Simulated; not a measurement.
Unnamed-code run on BaMg2Sb2 (P3m1, 5 atoms in the cell): self-consistent single point

Computed with PBEsol, default PAW files made with PBE (plane waves; the unnamed code).

This input was run:

Unnamed-code input:
```yaml
# Ba(MgSb)2
crystal:
  lattice:
    - [4.78414400, 0.00000000, 0.00000000]
    - [-2.39207200, 4.14319100, 0.00000000]
    - [0.00000000, 0.00000000, 8.18128200]
  atoms:
    - { symbol: Ba, position: [0.00000000, 0.00000000, 0.00611200] }
    - { symbol: Mg, position: [0.66666700, 0.33333300, 0.37666000] }
    - { symbol: Mg, position: [0.33333300, 0.66666700, 0.62334000] }
    - { symbol: Sb, position: [0.66666700, 0.33333300, 0.73051000] }
    - { symbol: Sb, position: [0.33333300, 0.66666700, 0.26949000] }
basis:
  ecutwfc: 420.0 eV
kpoints:
  mp_grid:
    grid: [6, 6, 3]
hamiltonian:
  xc: pbesol
  pseudopotentials:
    kind: paw
scf:
  occupations:
    method: fixed
output:
  forces: true
  eigenvalues: true
  stress: true
```

The program printed (abridged):

```
WARN the atoms were moved onto the symmetric positions of the space group found under crystal.symmetry.tolerance 1.0e-5 (fractional …
WARN dft: RAYON_NUM_THREADS=1 ignored (pool sized by the plan → 1); use --threads N
Pseudopotentials: kind: paw
Pseudopotential: Ba, paw, valence charge 10
Pseudopotential: Mg, paw, valence charge 10
Pseudopotential: Sb, paw, valence charge 15
Crystal: 5 atoms, lattice volume = 162.166 Å³
Basis set: ecut = 420 eV, 3129 PW (Γ), exchange–correlation on 64×64×120 points (8 copies of the dense FFT grid, shifted against one another)
Bands: 36, of which v1, the nominal top of the filled ones, is band 30 counted from 1 (29 counted from 0)
Symmetry: 6 space group operations
Space group: P3m1 (ITA 156), of the structure as read, at distance tolerance 5.5e-5 Å
k-points: 17 of 108 (time reversal used)
PAW frozen core: Ba, regenerated for the run's functional, and the local potential with it
PAW frozen core: Mg, regenerated for the run's functional, and the local potential with it
PAW frozen core: Sb, regenerated for the run's functional, and the local potential with it
Initial density: superposition of atomic densities (neutral atoms: chi_scale 0, normalization atom), corrected by the library's trained network
Initial wavefunctions: pseudopotential atomic-orbital guess
Eigensolver: davidson
Functional: x = pbesol(κ = 0.804, μ = 0.12345679012345678), c = pbesol(β = 0.046)
SCF iter   1: F=—  HF=-22506.802382 eV  |F-HF|=—  |Δ(HF+E_count)|=         —  Δρ=2.82e-3  dr2=2.05e-2  ethr=1.77e-3  ⟨swp⟩=5.1  Hψ=2321  notcnv=0  defer=59
all-band conjugate gradients solve this SCF's bands
preconditioner: auto → Resta (q_TF=auto, 2.312 Å⁻¹)
SCF iter   2: F=—  HF=-22506.797176 eV  |F-HF|=—  |Δ(HF+E_count)|=   5.21e-3  Δρ=1.37e-3  dr2=5.03e-3  ethr=3.41e-5  ⟨swp⟩=3.1  Hψ=1286  notcnv=0  defer=68
SCF iter   3: F=—  HF=-22506.796581 eV  |F-HF|=—  |Δ(HF+E_count)|=   5.95e-4  Δρ=3.32e-4  dr2=3.76e-4  ethr=8.39e-6  ⟨swp⟩=3.0  Hψ=863  notcnv=0  defer=68
SCF iter   4: F=—  HF=-22506.796641 eV  |F-HF|=—  |Δ(HF+E_count)|=   6.07e-5  Δρ=9.72e-5  dr2=9.47e-5  ethr=6.26e-7  ⟨swp⟩=2.0  Hψ=899  notcnv=0  defer=68
SCF iter   5: F=—  HF=-22506.796676 eV  |F-HF|=—  |Δ(HF+E_count)|=   3.50e-5  Δρ=3.51e-5  dr2=3.73e-6  ethr=1.58e-7  ⟨swp⟩=2.0  Hψ=903  notcnv=0  defer=56
SCF iter   6: F=—  HF=-22506.796680 eV  |F-HF|=—  |Δ(HF+E_count)|=   3.21e-6  Δρ=1.30e-5  dr2=3.82e-7  ethr=6.22e-9  ⟨swp⟩=2.1  Hψ=1005  notcnv=0  defer=57
SCF iter   7: F=-22506.796680 eV  HF=-22506.796680 eV  |F-HF|=2.10e-8  |Δ(HF+E_count)|=   2.96e-7  Δρ=3.92e-6  dr2=7.20e-8  ethr=1.67e-10  ⟨swp⟩=13.9  Hψ=4203  notcnv=0
SCF 1 converged in 7 iterations: F = -22506.796680 eV  dr2 = 7.20e-8
SCF converged after 7 iterations
Free energy (F): -22506.796680 eV
Harris-Foulkes:  -22506.796680 eV  (|F-HF|=2.10e-8)
Internal energy: -22506.796680 eV  (E = F + TS)
E sigma→0 (E₀):  -22506.796680 eV
Fermi energy:    6.701797 eV
--- Per-component energies (eV) ---
  E_band       = -1148.663414
  E_kinetic    = 736.193687
  E_local      = -7595.240665  (includes V_loc(G=0)·N_el)
  E_nonlocal   = 980.874355
  E_hartree    = 3109.388663
  E_xc         = -499.187249
  E_vxc        = -403.427400  (∫ρ·V_xc dr)
  E_paw        = -14705.941763  (= ΣΔE_a)
  E_vpaw       = -1085.840827  (= ΣTr[D̂ρ^β])
  E_aug_tail   = -0.000011  (compensation charges beyond the density's cutoff)
  E_ewald      = -4533.816569
  E_core_change = 0.932872  (= ΣΔE_core)
  E_smearing   = -0.000000  (= −TS)
  E_closure    = -0.000000  (closes the sum)
  Σ components = -22506.796680   (vs F -22506.796680, Δ=0.00e0)
--- Forces (eV/Å), atoms counted from 1 ---
  atom   1  Ba     0.00000000     0.00000000    -0.19860137
  atom   2  Mg     0.00000000     0.00000000     0.03841831
  atom   3  Mg    -0.00000000    -0.00000000     0.10119930
  atom   4  Sb     0.00000000     0.00000000     0.18405607
  atom   5  Sb    -0.00000000    -0.00000000    -0.12506617
  max |Σ_I F_I| component: 6.14e-6 eV/Å
--- Stress (GPa, compression-positive) ---
       -0.809258       0.000000       0.000000
        0.000000      -0.809258       0.000000
        0.000000       0.000000      -0.964846
  P = ⅓ Tr σ = -0.8611 GPa (-8.611 kbar)
  The stress holds the Pulay correction. Without it, at fixed plane waves, as pw.x and ABINIT print it: P = -0.8738 GPa
--- Band table (eV; the first three rows and the last of 17) ---
  k-point 0: bands = ["-68.7838", "-68.7278", "-35.7249", "-35.7245", "-35.7245", "-35.6715", "-35.6670", "-35.6670", "-20.9704", "-20.9493", "-20.9493", "-20.9409", "-20.9315", "-20.9315", "-20.8624", "-20.8624", "-20.8595", "-20.8465", "-20.8465", [...]
  k-point 1: bands = ["-68.7838", "-68.7278", "-35.7249", "-35.7245", "-35.7245", "-35.6715", "-35.6670", "-35.6670", "-20.9703", "-20.9493", "-20.9493", "-20.9409", "-20.9315", "-20.9315", "-20.8624", "-20.8624", "-20.8595", "-20.8465", "-20.8465", [...]
  k-point 2: bands = ["-68.7838", "-68.7278", "-35.7249", "-35.7246", "-35.7245", "-35.6715", "-35.6670", "-35.6670", "-20.9853", "-20.9491", "-20.9419", "-20.9374", "-20.9314", "-20.9280", "-20.8623", "-20.8601", "-20.8582", "-20.8464", "-20.8463", [...]
  k-point 16: bands = ["-68.7838", "-68.7278", "-35.7249", "-35.7246", "-35.7246", "-35.6715", "-35.6671", "-35.6670", "-21.0089", "-20.9492", "-20.9408", "-20.9339", "-20.9315", "-20.9122", "-20.8625", "-20.8591", "-20.8485", "-20.8463", [...]
```

The run converged in 7 iterations.

The starting cell comes from a database of computed structures (which also holds hypothetical and non-ambient phases and stackings), without a prior relaxation at this level. Its lattice was rescaled by up to half a per cent. One atom was moved a little off its site on purpose. Spin-orbit coupling is off. The unnamed code's pressure includes its estimate of the finite-basis (Pulay) stress.
